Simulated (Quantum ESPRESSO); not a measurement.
Quantum ESPRESSO run on B6Pb (Pm-3m, 7 atoms in the cell): self-consistent single point

Method: LDA (PZ), GBRV 1.5 ultrasoft (LDA) pseudopotentials (plane waves; Quantum ESPRESSO).

The input file:

```fortran
&CONTROL
 calculation = 'scf',
 prefix = 'b6pb',
 outdir = './out',
 pseudo_dir = './',
 verbosity = 'high',
 tprnfor = .true.,
 tstress = .true.,
/
&SYSTEM
 ibrav = 0,
 nat = 7,
 ntyp = 2,
 ecutwfc = 40,
 ecutrho = 200,
 occupations = 'fixed',
 nbnd = 20,
/
&ELECTRONS
 conv_thr = 1.0d-9,
/
ATOMIC_SPECIES
B     10.8100  b_lda_v1.4.uspp.F.UPF
Pb   207.2000  pb_lda_v1.uspp.F.UPF
ATOMIC_POSITIONS {crystal}
B     0.203000000    0.500000000    0.500000000
B     0.797000000    0.500000000    0.500000000
B     0.500000000    0.203000000    0.500000000
B     0.500000000    0.797000000    0.500000000
B     0.500000000    0.500000000    0.203000000
B     0.500000000    0.500000000    0.797000000
Pb    0.000000000    0.000000000    0.000000000
K_POINTS {automatic}
4 4 4  0 0 0
CELL_PARAMETERS {bohr}
   7.847223793     0.000000000     0.000000000
   0.000000000     7.847223793     0.000000000
   0.000000000     0.000000000     7.847223793
```

Output (repeated stretches shortened):

```
     Message from routine setup:
     using ibrav=0 with symmetry is DISCOURAGED, use correct ibrav instead
     G-vector sticks info
     --------------------
     sticks:   dense  smooth     PW     G-vecs:    dense   smooth      PW
     Sum         973     777    241                22983    16519    2801

     bravais-lattice index     =            0
     lattice parameter (alat)  =       7.8472  a.u.
     unit-cell volume          =     483.2236 (a.u.)^3
     number of atoms/cell      =            7
     number of atomic types    =            2
     number of electrons       =        32.00
     number of Kohn-Sham states=           20
     kinetic-energy cutoff     =      40.0000  Ry
     charge density cutoff     =     200.0000  Ry
     scf convergence threshold =      1.0E-09
     mixing beta               =       0.7000
     number of iterations used =            8  plain     mixing
     Exchange-correlation= SLA  PZ   NOGX NOGC
                           (   1   1   0   0   0   0   0)

     crystal axes: (cart. coord. in units of alat)
               a(1) = (   1.000000   0.000000   0.000000 )
               a(2) = (   0.000000   1.000000   0.000000 )
               a(3) = (   0.000000   0.000000   1.000000 )

     reciprocal axes: (cart. coord. in units 2 pi/alat)
               b(1) = (  1.000000  0.000000  0.000000 )
               b(2) = (  0.000000  1.000000  0.000000 )
               b(3) = (  0.000000  0.000000  1.000000 )

     ./b_lda_v1.4.uspp.F.UPF
     Pseudo is Ultrasoft + core correction, Zval =  3.0
     Using radial grid of  781 points,  4 beta functions with:
     Q(r) pseudized with  8 coefficients,  rinner =    1.100   1.100   1.100

     ./pb_lda_v1.uspp.F.UPF
     Pseudo is Ultrasoft + core correction, Zval = 14.0
     Using radial grid of  899 points,  6 beta functions with:
     Q(r) pseudized with  6 coefficients,  rinner =    1.000   1.000   1.000
   [... lines left out ...]

   Crystallographic axes

     site n.     atom                  positions (cryst. coord.)
         1        B      tau(   1) = (  0.2030000  0.5000000  0.5000000  )
         2        B      tau(   2) = (  0.7970000  0.5000000  0.5000000  )
         3        B      tau(   3) = (  0.5000000  0.2030000  0.5000000  )
         4        B      tau(   4) = (  0.5000000  0.7970000  0.5000000  )
         5        B      tau(   5) = (  0.5000000  0.5000000  0.2030000  )
         6        B      tau(   6) = (  0.5000000  0.5000000  0.7970000  )
         7        Pb     tau(   7) = (  0.0000000  0.0000000  0.0000000  )

     number of k points=    10
                       cart. coord. in units 2pi/alat
        k(    1) = (   0.0000000   0.0000000   0.0000000), wk =   0.0312500
        k(    2) = (   0.0000000   0.0000000   0.2500000), wk =   0.1875000
        k(    3) = (   0.0000000   0.0000000  -0.5000000), wk =   0.0937500
   [... 7 lines left out ...]

     Dense  grid:    22983 G-vectors     FFT dimensions: (  36,  36,  36)

     Smooth grid:    16519 G-vectors     FFT dimensions: (  32,  32,  32)

     Initial potential from superposition of free atoms

     starting charge      31.9968, renormalised to      32.0000

     negative rho (up, down):  1.432E-02 0.000E+00
     Self-consistent Calculation

     iteration #  1     ecut=    40.00 Ry     beta= 0.70
     Davidson diagonalization with overlap

---- Real-time Memory Report at c_bands before calling an iterative solver
           115 MiB given to the printing process from OS
            27 MiB allocation reported by mallinfo(arena+hblkhd)
------------------
     ethr =  1.00E-02,  avg # of iterations =  2.0

     negative rho (up, down):  1.256E-02 0.000E+00

     total energy              =    -201.72568091 Ry
     estimated scf accuracy    <       1.41153582 Ry

     iteration #  2     ecut=    40.00 Ry     beta= 0.70
     Davidson diagonalization with overlap

---- Real-time Memory Report at c_bands before calling an iterative solver
           144 MiB given to the printing process from OS
            48 MiB allocation reported by mallinfo(arena+hblkhd)
------------------
     ethr =  4.41E-03,  avg # of iterations =  2.8

     negative rho (up, down):  1.377E-02 0.000E+00

     total energy              =    -202.08039040 Ry
   [... lines left out ...]
     estimated scf accuracy    <       0.00798972 Ry

   [... 6 blocks of this kind left out ...]

     iteration # 10     ecut=    40.00 Ry     beta= 0.70
     Davidson diagonalization with overlap

---- Real-time Memory Report at c_bands before calling an iterative solver
           148 MiB given to the printing process from OS
            52 MiB allocation reported by mallinfo(arena+hblkhd)
------------------
     ethr =  3.41E-11,  avg # of iterations =  5.0

     negative rho (up, down):  1.365E-02 0.000E+00

     total energy              =    -202.24531337 Ry
     estimated scf accuracy    <          1.4E-09 Ry

     iteration # 11     ecut=    40.00 Ry     beta= 0.70
     Davidson diagonalization with overlap

---- Real-time Memory Report at c_bands before calling an iterative solver
           148 MiB given to the printing process from OS
            52 MiB allocation reported by mallinfo(arena+hblkhd)
------------------
     ethr =  4.34E-12,  avg # of iterations =  3.3

     negative rho (up, down):  1.365E-02 0.000E+00
     End of self-consistent calculation

          k = 0.0000 0.0000 0.0000 (  2103 PWs)   bands (ev):

    -7.2689  -7.2689  -7.2008  -7.2008  -7.2008  -4.8471   0.3706   2.9619
     2.9619   2.9619   4.9533   4.9533   6.4908   9.7738   9.7738   9.7738
    12.5565  12.5565  12.5565  12.7613

     occupation numbers
     1.0000   1.0000   1.0000   1.0000   1.0000   1.0000   1.0000   1.0000
     1.0000   1.0000   1.0000   1.0000   1.0000   1.0000   1.0000   1.0000
     0.0000   0.0000   0.0000   0.0000

          k = 0.0000 0.0000 0.2500 (  2036 PWs)   bands (ev):

    -7.2655  -7.2410  -7.2155  -7.2155  -7.1989  -4.5763  -0.4368   2.7833
     3.3400   3.3400   5.0271   5.6507   6.6853   8.0173   8.0173   9.7865
    11.7252  12.9498  13.1808  13.1808

     occupation numbers
     1.0000   1.0000   1.0000   1.0000   1.0000   1.0000   1.0000   1.0000
     1.0000   1.0000   1.0000   1.0000   1.0000   1.0000   1.0000   1.0000
     0.0000   0.0000   0.0000   0.0000

   [... 8 blocks of this kind left out ...]

     highest occupied, lowest unoccupied level (ev):     9.7993   10.7108

!    total energy              =    -202.24531337 Ry
     estimated scf accuracy    <          1.5E-10 Ry

     The total energy is the sum of the following terms:
     one-electron contribution =     -14.35528659 Ry
     hartree contribution      =      28.85897072 Ry
     xc contribution           =     -81.10453025 Ry
     ewald contribution        =    -135.64446725 Ry

     convergence has been achieved in  11 iterations

     negative rho (up, down):  1.365E-02 0.000E+00

     Forces acting on atoms (cartesian axes, Ry/au):

     atom    1 type  1   force =     0.00010569    0.00000000    0.00000000
     atom    2 type  1   force =    -0.00010569    0.00000000    0.00000000
     atom    3 type  1   force =     0.00000000    0.00010569    0.00000000
     atom    4 type  1   force =    -0.00000000   -0.00010569   -0.00000000
     atom    5 type  1   force =     0.00000000    0.00000000    0.00010569
     atom    6 type  1   force =    -0.00000000    0.00000000   -0.00010569
     atom    7 type  2   force =     0.00000000    0.00000000    0.00000000

     Total force =     0.000259     Total SCF correction =     0.000010

     negative rho (up, down):  1.365E-02 0.000E+00
          total   stress  (Ry/bohr**3)                   (kbar)     P=       14.89
   0.00010125   0.00000000   0.00000000           14.89        0.00        0.00
   0.00000000   0.00010125   0.00000000            0.00       14.89        0.00
   0.00000000   0.00000000   0.00010125            0.00        0.00       14.89

   JOB DONE.
```

The run converged in 11 iterations.

The starting cell comes from a database of computed structures (which also holds hypothetical and non-ambient phases and stackings), without a prior relaxation at this level. Its lattice was rescaled by a random factor within 2.5 % of one. Spin-orbit coupling is off.
